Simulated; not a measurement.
## (InP)4/(MgSe)2 wurtzite (11-20) superlattice on MgSe (InP and MgSe held in this type, which need not be the stable form)

A (11-20) superlattice of 4 layers of InP and 2 of MgSe (both in the wurtzite type), in-plane lattice that of MgSe; the cell holds In8P8Mg4Se4 (InP and MgSe held in this type, which need not be the stable form).

Computed with PBE (plane waves to 420 eV, PAW). No spin–orbit coupling; PBE gaps are too small against experiment. Its k-point mesh 3×4×2, Fermi–Dirac width 0.01 eV.

```
Item                                                                                              Value
----------------------------------------------------------------------  -------------------------------
period                                                                                          12.70 Å
in-plane lattice vector                                                                         7.374 Å
strain of bulk InP held on this lattice, in plane and along the normal  +1.21 and -0.54 %, then -0.32 %
PBE gap of the superlattice over the mesh and listed points off it                              1.01 eV
```

```yaml
crystal:
  lattice:
    - [7.37385, 0.00000, 0.00000]
    - [0.00000, 6.86427, 0.00000]
    - [0.00000, 0.00000, 12.69794]
  atoms:
    - { symbol: In, position: [0.98861, 0.00535, 0.01032] }
    - { symbol: P, position: [0.00248, 0.37663, 0.99731] }
    - { symbol: In, position: [0.67805, 0.50535, 0.01032] }
    - { symbol: P, position: [0.66418, 0.87663, 0.99731] }
    - { symbol: In, position: [0.50325, 0.99501, 0.16487] }
    - { symbol: P, position: [0.49613, 0.37203, 0.16706] }
    - { symbol: In, position: [0.16342, 0.49501, 0.16487] }
    - { symbol: P, position: [0.17054, 0.87203, 0.16706] }
    - { symbol: In, position: [0.00325, 0.99501, 0.33333] }
    - { symbol: P, position: [0.99613, 0.37203, 0.33114] }
    - { symbol: In, position: [0.66342, 0.49501, 0.33333] }
    - { symbol: P, position: [0.67054, 0.87203, 0.33114] }
    - { symbol: In, position: [0.48861, 0.00535, 0.48788] }
    - { symbol: P, position: [0.50248, 0.37663, 0.50089] }
    - { symbol: In, position: [0.17805, 0.50535, 0.48788] }
    - { symbol: P, position: [0.16418, 0.87663, 0.50089] }
    - { symbol: Mg, position: [0.99998, 0.99941, 0.66302] }
    - { symbol: Se, position: [0.00289, 0.37958, 0.66461] }
    - { symbol: Mg, position: [0.66669, 0.49941, 0.66302] }
    - { symbol: Se, position: [0.66378, 0.87958, 0.66461] }
    - { symbol: Mg, position: [0.49998, 0.99941, 0.83518] }
    - { symbol: Se, position: [0.50289, 0.37958, 0.83359] }
    - { symbol: Mg, position: [0.16669, 0.49941, 0.83518] }
    - { symbol: Se, position: [0.16378, 0.87958, 0.83359] }
```
